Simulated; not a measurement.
## (0,14) black phosphorus nanotube

Levels: PBE (plane waves to 420 eV, PAW); r2SCAN (plane waves to 500 eV, PAW). Unmarked values and the geometry are of the first. Mesh 1×1×8. No spin polarisation. It repeats along c; a and b span vacuum. A hypothetical model, rolled from the flat sheet. It keeps the symmetry and period of its start, so it need not be a minimum against all distortions. Each atom keeps the three neighbours it has in the flat sheet, though the bonds within the outer layer are stretched. Buckling under compression is shut out by symmetry and the short period.

| Item | Value |
|---|---|
| period along the axis (56 atoms) | 4.228 Å |
| largest distance between nuclei across the axis | 18.34 Å |
| PBE gap | 0.12 eV, direct at k = 0.312 × 2π/c |
| valence and conduction edges under the vacuum level (PBE) | 5.10 and 4.99 eV |
| r2SCAN gap at this geometry | 0.21 eV |
| axial stiffness dF/dε | 36 nN |

```
CELL_PARAMETERS angstrom
     28.00000     0.00000     0.00000
      0.00000    28.00000     0.00000
      0.00000     0.00000     4.22797
ATOMIC_POSITIONS crystal
  P  0.82741 0.50000 0.08821
  P  0.81918 0.57283 0.41137
  P  0.74618 0.55618 0.57240
  P  0.75251 0.50000 0.92766
  P  0.79499 0.64201 0.08822
  P  0.75592 0.70405 0.41120
  P  0.69736 0.65739 0.57232
  P  0.72748 0.60955 0.92762
  P  0.70405 0.75592 0.08880
  P  0.64201 0.79499 0.41178
  P  0.60955 0.72748 0.57238
  P  0.65739 0.69736 0.92768
  P  0.57283 0.81918 0.08863
  P  0.50000 0.82741 0.41179
  P  0.50000 0.75251 0.57234
  P  0.55618 0.74618 0.92760
  P  0.42717 0.81918 0.08863
  P  0.35799 0.79499 0.41178
  P  0.39045 0.72748 0.57238
  P  0.44382 0.74618 0.92760
  P  0.29595 0.75592 0.08880
  P  0.24408 0.70405 0.41120
  P  0.30264 0.65739 0.57232
  P  0.34261 0.69736 0.92768
  P  0.20501 0.64201 0.08822
  P  0.18082 0.57283 0.41137
  P  0.25382 0.55618 0.57240
  P  0.27252 0.60955 0.92762
  P  0.17259 0.50000 0.08821
  P  0.18082 0.42717 0.41137
  P  0.25382 0.44382 0.57240
  P  0.24749 0.50000 0.92766
  P  0.20501 0.35799 0.08822
  P  0.24408 0.29595 0.41120
  P  0.30264 0.34261 0.57232
  P  0.27252 0.39045 0.92762
  P  0.29595 0.24408 0.08880
  P  0.35799 0.20501 0.41178
  P  0.39045 0.27252 0.57238
  P  0.34261 0.30264 0.92768
  P  0.42717 0.18082 0.08863
  P  0.50000 0.17259 0.41179
  P  0.50000 0.24749 0.57234
  P  0.44382 0.25382 0.92760
  P  0.57283 0.18082 0.08863
  P  0.64201 0.20501 0.41178
  P  0.60955 0.27252 0.57238
  P  0.55618 0.25382 0.92760
  P  0.70405 0.24408 0.08880
  P  0.75592 0.29595 0.41120
  P  0.69736 0.34261 0.57232
  P  0.65739 0.30264 0.92768
  P  0.79499 0.35799 0.08822
  P  0.81918 0.42717 0.41137
  P  0.74618 0.44382 0.57240
  P  0.72748 0.39045 0.92762
```
